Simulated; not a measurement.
Given:

```xyz
3
Lattice="3.2644 0.0000 0.0000 0.0000 3.2644 0.0000 1.6322 -1.6322 3.9175" Properties=species:S:1:pos:R:3 pbc="T T T"
Mo     0.0000     0.0000     0.0000
Si     3.2644     0.0000     2.6271
Si     1.6322     1.6322     1.2904
```

No spin polarisation.

All numbers come from PBE (plane waves to 420 eV, PAW, without spin-orbit coupling). Settings: 25×25×25 k-points, 0.1 eV Fermi–Dirac smearing.

Problem. Predict the pressure and band gap.

Solution. 
* **Pressure**: -4.4 GPa
* **Band gap**: zero

No symmetry-breaking start was tried, so stability is untested.

The program is a first-principles code.
